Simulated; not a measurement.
# Response to strain in BeTe

The reference is BeTe in the zinc blende structure (space group F-43m, No. 216; a = 5.657 Å). Axes: x, y, z lie along the cube axes.

Strains are applied to the cell and any free atomic positions relax.

Calculations: Kohn–Sham DFT with the r2SCAN functional, run with PAW and 500 eV plane waves, scalar-relativistic without spin-orbit coupling.

Notes on the quantities. pressure: mean of the normal stresses, compression positive.

| variant | pressure | shortest interatomic distance | smallest direct gap |
|---|---|---|---|
| base | 0.01 GPa | 2.449 Å | 4.04 eV |
| uniaxial strain ε_zz = +0.50 % | -0.28 GPa | 2.454 Å | 4.03 eV |
| uniaxial strain ε_zz = +1.00 % | -0.57 GPa | 2.458 Å | 4.03 eV |
| uniaxial strain ε_zz = +1.50 % | ___ | ___ | ___ |
| uniaxial strain ε_zz = +2.00 % | -1.12 GPa | 2.466 Å | 4.01 eV |
| uniaxial strain ε_zz = +2.50 % | -1.39 GPa | 2.470 Å | 4.00 eV |
| uniaxial strain ε_zz = +3.00 % | -1.65 GPa | 2.474 Å | 4.00 eV |

Problem. Complete the table.

Solution. 
- uniaxial strain ε_zz = +1.50 %, pressure: -0.85 GPa
- uniaxial strain ε_zz = +1.50 %, shortest interatomic distance: 2.462 Å
- uniaxial strain ε_zz = +1.50 %, smallest direct gap: 4.02 eV

With Te present, leaving out spin-orbit coupling can change the band edges. No phonon test of stability was made.
